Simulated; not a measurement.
```yaml
crystal:
  lattice:
    - [-0.09936, 2.93407, 2.93407]
    - [2.93407, -0.09936, 2.93407]
    - [2.93407, 2.93407, -0.09936]
  atoms:
    - { symbol: In, position: [0.99727, 0.99727, 0.99727] }
    - { symbol: P, position: [0.25273, 0.25273, 0.25273] }
```

Computed with r2SCAN with spin-orbit coupling, rigid bands (plane waves, PAW). Condition of this run: biaxial stress in (111) of -4 GPa (compression positive) (the target of the relaxation). How the cell was made: cell and atoms relaxed with PBEsol, then loaded as said.

Question: Predict the electron conductivity mass (n e² τ/σ) of dilute electrons at 300 K, from the conductivity averaged over directions.

Answer: 0.073 mₑ. It is slightly heavier along [111] than across it.

Question: What conductivity effective mass do dilute holes have at 300 K, averaged in the same way?

Answer: 0.30 mₑ. This average hides a strong anisotropy: under this stress the holes are much lighter along [111] than across it.

Question: And the band gap?

Answer: 0.64 eV at this level; semilocal functionals usually fall short of the measured gap.

Rigid bands, one relaxation time for all states, no polarons. Geometry: cell and atoms relaxed with PBEsol.
